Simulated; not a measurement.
Consider Cd in the hcp (Mg type) structure (space group P6_3/mmc, No. 194; a metal with hexagonal atomic planes stacked along the Cartesian z axis).

Space group P6₃/mmc (No. 194); a = b = 2.962 Å, c = 5.798 Å, α = β = 90.00°, γ = 120.00°

```
atom  site  symmetry       x       y       z
----  ----  --------  ------  ------  ------
Cd      2d      -6m2  0.6667  0.3333  0.2500
```

All numbers come from Kohn–Sham DFT with the r2SCAN functional, run with PAW and 500 eV plane waves, scalar-relativistic without spin-orbit coupling.

One change was made to it. Results:

| quantity | base | after |
|---|---|---|
| shortest interatomic distance | 296.2 pm | 350.7 pm |
| band gap | zero | zero |
| c/a ratio | 1.958 | 1.669 |

### Question
Which of these changes matches the shifts?
A. Cd → Bi
B. Cd → Re
C. Cd → Sn

### Answer
A, Cd → Bi. For comparison, the shortest interatomic distance in the other runs: Cd → Re gives 274.1 pm; Cd → Sn gives 331.8 pm.

Stability against distortions was not tested. As relaxed here, Sn is a hypothetical phase, not in the database extracts checked. The final runs are not spin-polarised. Re kept the hcp structure on relaxing, with a much smaller c/a ratio than Cd. No dispersion term is included. This is not the structure that Bi has at room temperature and ambient pressure.
